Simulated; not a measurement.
## Sn: thickness series

Consider Sn in the diamond structure (space group Fd-3m, No. 227; a = 6.5401 Å). Axes: x, y, z lie along the cube axes.

Free-standing slabs (2 atom(s) a layer) normal to [110] with 15 Å of vacuum; in-plane cell held at bulk. The atoms were relaxed from their bulk positions within the starting symmetry: both atoms of a layer stay at one height, so the surface chains cannot buckle or reconstruct, as real (110) faces of diamond-type semiconductors tend to.

The values are results of PBEsol, scalar-relativistic without spin-orbit coupling, not measurements.

Notes on the quantities. excess energy per area of both faces: slab less bulk energy over the cell's area: twice a surface energy; uncertain by up to 0.07 J/m²; layer's space group: with vacuum.

| variant | change of the spacing d12 from its bulk value of 2.312 Å | excess energy per area of both faces | shortest interatomic distance | thickness between the outermost nuclei | layer's space group |
|---|---|---|---|---|---|
| base | – | – | 2.832 Å | – | – |
| 2 layers | – | 1.34 J/m² | 2.774 Å | 2.22 Å | Pmna (No. 53) |
| 3 layers | -1.8 % | 1.57 J/m² | 2.800 Å | 4.54 Å | Pmma (No. 51) |
| 4 layers | -0.1 % | 1.68 J/m² | 2.825 Å | 6.98 Å | Pmna (No. 53) |
| 5 layers | … | 1.74 J/m² | … | 9.28 Å | Pmma (No. 51) |
| 6 layers | … | 1.8 J/m² | 2.826 Å | 11.70 Å | Pmna (No. 53) |
| 7 layers | +1.0 % | 1.8 J/m² | 2.821 Å | 14.02 Å | Pmma (No. 51) |

Problem. Fill in the withheld entries from the trend.

Solution. 
- 5 layers, change of the spacing d12 from its bulk value of 2.312 Å: 0.0 %
- 5 layers, shortest interatomic distance: 2.815 Å
- 6 layers, change of the spacing d12 from its bulk value of 2.312 Å: +1.1 %

The excess energy carries the mismatch between the slab's and the bulk's meshes. Whether these cells are dynamically stable was not tested.
